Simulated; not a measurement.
# Short convergence ladders for the (110) slab of InSb (cut from a parent of space group no. 216; 8 atoms in the cell)

```yaml
crystal:
  lattice:
    - [6.46056, 0.00000, 0.00000]
    - [0.00000, 4.56831, 0.00000]
    - [0.00000, 0.00000, 20.85240]
  atoms:
    - { symbol: In, position: [0.00000, 0.25000, 0.44523] }
    - { symbol: In, position: [0.50000, 0.75000, 0.33569] }
    - { symbol: In, position: [0.00000, 0.25000, 0.66431] }
    - { symbol: In, position: [0.50000, 0.75000, 0.55477] }
    - { symbol: Sb, position: [0.25000, 0.25000, 0.33569] }
    - { symbol: Sb, position: [0.75000, 0.75000, 0.44523] }
    - { symbol: Sb, position: [0.25000, 0.25000, 0.55477] }
    - { symbol: Sb, position: [0.75000, 0.75000, 0.66431] }
```

Base method: LDA (PW92), default PAW files made with PBE (plane waves).

Base settings: basis.ecutwfc = 420 eV; kpoints.mp_grid.grid = 2 3 1; hamiltonian.xc = lda; hamiltonian.pseudopotentials = {kind: paw} (the program's default PAW files); scf.occupations.method = fermi_dirac; scf.occupations.width = 0.01 eV.

The count of work is k-points × plane waves × bands × iterations; it is no time. Core times come from one kind of shared machine, to one figure; runs under 30 s give none.

**The vacuum**

The mesh stays at the base's, so the ladder's end is converged at best in this setting alone.

Only quantities that move along the ladder and can be compared are tabulated; the gap is left out on so coarse a mesh.

| vacuum between outermost atoms (Å) | free energy less the last step's (meV/atom) | largest difference of a force vector from the last step's (eV/Å) | count of work / last |
|---|---|---|---|
| 3.0 | -133.95 | 1.592 | 0.23 |
| 4.0 | -17.04 | 0.471 | 0.29 |
| 5.0 | 3.40 | 0.110 | 0.32 |
| 6.0 | 2.23 | 0.034 | 0.35 |
| 7.0 | 0.76 | 0.011 | 0.38 |
| 8.0 | 0.23 | 0.004 | 0.40 |
| 10.0 | 0.01 | 0.000 | 0.46 |
| 12.0 | 0.00 | 0.000 | 0.51 |
| 14.0 | 0.01 | 0.000 | 0.57 |
| 17.0 | 0.00 | 0.000 | 0.65 |
| 20.0 | 0.00 | 0.000 | 0.73 |
| 25.0 | 0.00 | 0.000 | 0.86 |
| 30.0 | 0.00 | 0.000 | 1.0 |

Smallest vacuum between outermost atoms (Å) that holds the forces within 0.01 eV/Å of the last step, with all finer ones: 8.0, at 0.40 of the last step's count of work; the step before is off by 0.011 eV/Å.

Smallest vacuum between outermost atoms (Å) that holds the free energy within 2 meV/atom of the last step, with all finer ones: 7.0, at 0.38 of the last step's count of work; the step before is off by 2.2 meV/atom.

**The k-point mesh**

Only quantities that move along the ladder and can be compared are tabulated.

```tsv
kpoints.mp_grid.grid	free energy less the last step's (meV/atom)	largest difference of a force vector from the last step's (eV/Å)	gap on the mesh (eV)	count of work / last	core time / last (rough)
1 2 1	122.61	0.467	0.386	0.042	–
2 2 1	136.70	0.262	0.295	0.083	–
2 3 1	38.99	0.065	0.283	0.083	–
3 4 1	13.51	0.043	0.315	0.12	–
3 5 1	6.08	0.029	0.365	0.12	–
4 5 1	4.19	0.023	0.367	0.19	0.2
5 6 1	1.61	0.014	0.325	0.25	0.3
5 7 1	0.58	0.009	0.319	0.25	0.3
6 9 1	0.13	0.002	0.334	0.42	0.4
7 10 1	0.09	0.001	0.322	0.50	0.5
8 12 1	0.00	0.001	0.328	0.73	0.7
10 14 1	0.00	0.000	0.321	1.0	1
```

Coarsest kpoints.mp_grid.grid that holds the forces within 0.02 eV/Å of the last step, with all finer ones: 5 6 1, at 0.25 of the last step's count of work and about 0.3 of the last step's time; the step before is off by 0.023 eV/Å.

Coarsest kpoints.mp_grid.grid that holds the free energy within 5 meV/atom of the last step, with all finer ones: 4 5 1, at 0.19 of the last step's count of work and about 0.2 of the last step's time; the step before is off by 6.1 meV/atom.

The gap on the mesh jumps up and down from mesh to mesh; it is no smooth measure of convergence.

**The plane-wave cutoff**

The mesh stays at the base's, so the ladder's end is converged at best in this setting alone.

Only quantities that move along the ladder and can be compared are tabulated; the gap is left out on so coarse a mesh.

```csv
basis.ecutwfc,free energy less the last step's (meV/atom),largest difference of a force vector from the last step's (eV/Å),count of work / last
210 eV,5961.60,0.453,0.14
250 eV,1030.54,0.071,0.16
295 eV,108.55,0.022,0.21
355 eV,3.71,0.002,0.27
420 eV,1.49,0.001,0.35
505 eV,0.58,0.000,0.47
630 eV,0.15,0.000,0.65
840 eV,0.00,0.000,1.0
```

Coarsest basis.ecutwfc that holds the free energy within 5 meV/atom of the last step, with all finer ones: 355 eV, at 0.27 of the last step's count of work; the step before is off by 110 meV/atom.

Coarsest basis.ecutwfc that holds the forces within 0.01 eV/Å of the last step, with all finer ones: 355 eV, at 0.27 of the last step's count of work; the step before is off by 0.022 eV/Å.

On the base run: the starting cell has typed, rounded lattice constants, without a prior relaxation at this level. The slab is cut from that crystal, and its faces are unrelaxed. Its lattice was rescaled by up to half a per cent. Spin-orbit coupling is off.

Left out of this page: 1 run of the series outside the window shown, repeating another row's setting, or not comparable.

Keys are those of the program.
